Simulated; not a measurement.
What 3 layers does to CaO

The reference is CaO in the rock salt structure (space group Fm-3m, No. 225; a = 4.831 Å). Axes: x, y, z lie along the cube axes.

Modification: a free-standing slab of 3 layers (6 atoms, 2 a layer) is cut normal to the z axis, with 15 Å of vacuum and the in-plane cell held at bulk.

The values are results of Kohn–Sham DFT with the PBE functional, run with PAW and 420 eV plane waves, spin-orbit coupling left out, not measurements. Settings: 10×10×1 k-points, 0.05 eV Fermi–Dirac smearing, for the changed cell.

```csv
quantity,base,changed,shift
shortest interatomic distance,2.415 Å,2.366 Å,-0.049 Å
band gap,3.66 eV,2.82 eV,-0.84 eV
gap character,–,direct at Γ,–
"valence-band top at Γ (three highest levels, from the VBM)","0.00, 0.00, 0.00 eV","0.00, 0.00, -0.12 eV",–
excess energy per area of both faces (slab less bulk energy over the cell's area: twice a surface energy),–,1.30 J/m²,–
change of the spacing d12 from its bulk value of 2.415 Å,–,-1.8 %,–
```

Final structure:

```yaml
crystal:
  lattice:
    - [3.41582, 0.00000, 0.00000]
    - [0.00000, 3.41582, 0.00000]
    - [0.00000, 0.00000, 19.83070]
  atoms:
    - { symbol: O, position: [0.25000, 0.75000, 0.38069] }
    - { symbol: Ca, position: [0.75000, 0.25000, 0.38005] }
    - { symbol: O, position: [0.75000, 0.25000, 0.50000] }
    - { symbol: Ca, position: [0.25000, 0.75000, 0.50000] }
    - { symbol: O, position: [0.25000, 0.75000, 0.61931] }
    - { symbol: Ca, position: [0.75000, 0.25000, 0.61995] }
```

The excess energy carries the mismatch between the slab's and the bulk's meshes. Stability against distortions was not tested. Labels are those of the standard path for the cell's own space group.
